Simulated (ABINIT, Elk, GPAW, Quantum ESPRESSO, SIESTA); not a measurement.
One structure in several programs: the (001) slab of ZrS2 (cut from a parent of space group no. 164; 6 atoms in the cell)

Self-consistent single point.

```
ZrS2
1.0
    3.66000     0.00000     0.00000
   -1.83000     3.16965     0.00000
    0.00000     0.00000    18.73000
Zr S
2 4
Direct
  0.00000   0.00000   0.34463
  0.00000   0.00000   0.65537
  0.33333   0.66667   0.42232
  0.66667   0.33333   0.26695
  0.33333   0.66667   0.73305
  0.66667   0.33333   0.57768
```

Shared settings, as Quantum ESPRESSO writes them: occupations = smearing; smearing = gaussian; degauss = 0.0073499 Ry; K_POINTS = automatic 5 5 1 0 0 0. Potentials and cutoffs stand in the table.

```tsv
code	model	largest force (eV/Å)	gap on the mesh (eV)	cutoff
Elk	PBE+U, all-electron FP-LAPW, Elk's shipped species files, APW+lo basis with extra local orbitals	–	2.013	rgkmax 7.5
ABINIT	PBE+U, PAW (JTH v2.0 PBE PAW)	0.513	1.805	21 Ha
SIESTA	GGA PBE+U, numerical atomic orbitals DZP, PseudoDojo PBE standard norm-conserving potentials (rewritten from UPF to PSML)	1.028	2.828	grid 400 Ry
Quantum ESPRESSO	PBE+U, PseudoDojo standard norm-conserving (PBE) pseudopotentials	0.634	2.850	70 Ry
GPAW	PBE+U, GPAW PAW datasets PBE (gpaw-data 1.0.1)	0.812	2.450	600 eV
```

Size of the force on each atom (eV/Å): Sizes of forces hide their directions.

| code | Zr1 | Zr2 | S3 | S4 | S5 | S6 |
|---|---|---|---|---|---|---|
| ABINIT | 0.054 | 0.054 | 0.379 | 0.513 | 0.513 | 0.379 |
| SIESTA | 0.053 | 0.053 | 0.986 | 1.028 | 1.028 | 0.986 |
| Quantum ESPRESSO | 0.038 | 0.038 | 0.478 | 0.634 | 0.634 | 0.478 |
| GPAW | 0.056 | 0.056 | 0.649 | 0.812 | 0.812 | 0.649 |

Hubbard term: ortho-atomic; U Zr-4d 8 eV.

A dash marks a value that a program does not give, or that is left out as unsure.

Gaps are read on the mesh.

On Elk's run: spin polarisation is off, though cut faces can carry moments; a gap of a slab can lie between surface states. The U value is a test value, and with U on an open shell several self-consistent states can exist.

The spread over the programs that give each value: largest force within 0.515 eV/Å; gap on the mesh within 1.045 eV.

SIESTA uses small atom-centred bases, whose incompleteness enters pressures, forces and empty levels differently from a plane-wave cutoff. Elk treats all electrons, but the usual bases taken here (sphere radii, linearisation, local orbitals, empty states) were not tested for convergence, so the values are no reference for the others. The same U acts on different projectors in each program, which moves gaps, moments and pressures.

The starting cell has typed, rounded lattice constants, without a prior relaxation at this level. The slab is cut from that crystal, and its faces are unrelaxed.

Left out of this page: unnamed code (on a method kept out of this collection).
